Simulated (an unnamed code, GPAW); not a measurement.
An unnamed-code input for a self-consistent single point of NaBi (P4/mmm, 2 atoms in the cell) (DFT, LDA (PW92), plane waves, PAW files made with PBE):

Unnamed-code input:
```yaml
crystal:
  lattice:
    - [3.40520000, 0.00000000, 0.00000000]
    - [0.00000000, 3.40520000, 0.00000000]
    - [0.00000000, 0.00000000, 4.86714000]
  atoms:
    - { symbol: Na, position: [0.50000000, 0.50000000, 0.50000000] }
    - { symbol: Bi, position: [0.00000000, 0.00000000, 0.00000000] }
kpoints:
  mp_grid: { grid: [10, 10, 7] }
hamiltonian:
  xc: lda
  pseudopotentials: { paw: { folder: ./paw }, kind: paw }
scf:
  occupations: { method: fermi_dirac, width: 0.1 }
output:
  forces: true
  eigenvalues: true
  stress: true
```

Q: Give the GPAW input for the same structure, mesh, smearing and functional.

A: One input that does it (others would too):

```python
from ase import Atoms
from ase.units import GPa
from gpaw import GPAW

atoms = Atoms(['Na', 'Bi'],
              cell=[[3.405200, 0.000000, 0.000000],
                    [0.000000, 3.405200, 0.000000],
                    [0.000000, 0.000000, 4.867140]],
              scaled_positions=[[0.500000, 0.500000, 0.500000],
                                [0.000000, 0.000000, 0.000000]],
              pbc=True)

calc = GPAW(mode={'name': 'pw', 'ecut': 850},
            xc='LDA',
            kpts={'size': (10, 10, 7), 'gamma': True},
            occupations={'name': 'fermi-dirac', 'width': 0.1},
            nbands=-8,
            convergence={'forces': 0.001},
            symmetry={'symmorphic': False, 'tolerance': 0.0005},
            maxiter=100)

atoms.calc = calc

energy = atoms.get_potential_energy()
print('Energy (eV):', round(energy, 6))
forces = atoms.get_forces()
print('Forces (eV/Ang):')
print(forces.round(5))
stress = atoms.get_stress()
print('Stress (GPa, Voigt):', (stress / GPa).round(4))
```

Basis, cutoffs, solver keys and any potentials are the target program's own. This input uses DFT LDA (Perdew-Wang 92), plane waves, GPAW PAW datasets LDA (gpaw-data 1.0.1). LDA parametrisations can differ slightly between programs. Both were run: pressure -1.75 GPa in the unnamed code and -1.76 in GPAW. The unnamed code's pressure is the one without its finite-basis correction.

On the unnamed code: the starting cell comes from a database of computed structures (which also holds hypothetical and non-ambient phases and stackings), without a prior relaxation at this level.

On GPAW: the starting cell comes from a database of computed structures (which also holds hypothetical and non-ambient phases and stackings), without a prior relaxation at this level.
